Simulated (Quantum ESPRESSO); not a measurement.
Convergence test for RbSrCO3F (P-6m2, 7 atoms in the cell)

```yaml
crystal:
  lattice:
    - [5.40333, 0.00000, 0.00000]
    - [-2.70166, 4.67942, 0.00000]
    - [0.00000, 0.00000, 4.89106]
  atoms:
    - { symbol: Rb, position: [0.66667, 0.33333, 0.00000] }
    - { symbol: Sr, position: [0.00000, 0.00000, 0.50000] }
    - { symbol: C, position: [0.33333, 0.66667, 0.50000] }
    - { symbol: O, position: [0.47335, 0.94670, 0.50000] }
    - { symbol: O, position: [0.47335, 0.52665, 0.50000] }
    - { symbol: O, position: [0.05330, 0.52665, 0.50000] }
    - { symbol: F, position: [0.00000, 0.00000, 0.00000] }
```

Method of the run: PBEsol, GBRV 1.5 ultrasoft (PBESOL) pseudopotentials (plane waves; Quantum ESPRESSO).

The starting cell comes from a database of computed structures (which also holds hypothetical and non-ambient phases and stackings), without a prior relaxation at this level. Its lattice was rescaled by a random factor within 2.5 % of one. In the base run, with a pressure of about -4 GPa the cell is away from its equilibrium volume at this level.

Held fixed: occupations = smearing; smearing = gauss; degauss = 0.0036749 Ry; K_POINTS = automatic 5 5 5 0 0 0; conv_thr = 1e-08 Ry. Moved along with it: ecutrho.

ΔF is the free energy per atom less that of the last row (80 Ry).

```csv
ecutwfc,ΔF (meV/atom),pressure (GPa),largest force (eV/Å),gap on the mesh (eV),plane waves,iterations
16 Ry,5776.5,-145.42,0.494,3.665,924,9
20 Ry,2013.7,-70.28,0.253,3.859,1276,9
24 Ry,624.0,-30.89,0.385,3.945,1668,9
28 Ry,182.2,-14.02,0.763,4.028,2104,9
32 Ry,(withheld),-7.32,0.767,4.045,2566,10
36 Ry,(withheld),-4.94,0.764,4.045,3061,10
40 Ry,7.5,-4.31,0.775,4.047,3594,10
46 Ry,5.4,-4.29,0.784,4.047,4409,10
52 Ry,3.2,-4.31,0.793,4.047,5304,10
60 Ry,1.41,-4.25,0.793,4.048,6569,10
70 Ry,0.79,-4.23,0.793,4.048,8293,10
80 Ry,0.00,-4.27,0.793,4.049,10130,10
```

**Question.** Some entries are withheld; supply them.

**Answer.** 
- 32 Ry, ΔF (meV/atom): 48.8
- 36 Ry, ΔF (meV/atom): 14.1
